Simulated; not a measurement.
Given:

```
CELL_PARAMETERS angstrom
      0.00000     2.97977     2.97977
      2.97977     0.00000     2.97977
      2.97977     2.97977     0.00000
ATOMIC_POSITIONS crystal
  P  0.75000 0.75000 0.75000
  In 0.00000 0.00000 0.00000
```

No spin polarisation.

0.0529 holes added to each cell, a density of 1.0×10^21 cm⁻³, with a uniform compensating background at fixed cell and a 300 K Fermi–Dirac width.

Method: DFT with PBE, PAW potentials and a 420 eV plane-wave cutoff, without spin-orbit coupling. Γ-centred 22×22×22 mesh, Fermi–Dirac width 0.0259 eV.

What is the computed Fermi level relative to the doped band's edge (positive inside the band; to 0.05 eV)?

+0.20 eV.

Predict the gap between the host's bands.

0.46 eV.

Carriers are added with a uniform compensating background; total energy and stress of such cells depend on the potential's zero and are not compared. Relaxations keep the symmetry of their start, so a distortion to a lower symmetry or another phase is not found.
